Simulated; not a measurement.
The structure below was relaxed with the program, r2SCAN+rVV10, PAW, cutoff 500 eV, no SOC.

```
CELL_PARAMETERS angstrom
      1.01075     0.58356     2.45446
     -1.01075     0.58356     2.45446
      0.00000    -1.16712     2.45446
ATOMIC_POSITIONS crystal
  H  0.16663 0.16663 0.16663
  H  0.83337 0.83337 0.83337
```

Problem. Find the space group and the Wyckoff positions.

Solution. Space group R-3m, hexagonal axes (No. 166); a = 2.0215 Å, b = 2.0215 Å, c = 7.3634 Å, α = 90.00°, β = 90.00°, γ = 120.00°

```json
[
 {"atom": "H", "site": "6c", "symmetry": "3m", "x": "0.0000", "y": "0.0000", "z": "0.1666"}
]
```

No phonon test of stability was made. The cell was made from Bi by this change: Bi → H; the result is a hypothetical phase, not in the database extracts checked. The relaxation kept the space group R-3m, but the cell changed shape markedly and the buckled layers of the parent went flat. Each H atom has three neighbours at 1.17 Å, whereas stable hydrogen consists of H₂ molecules.
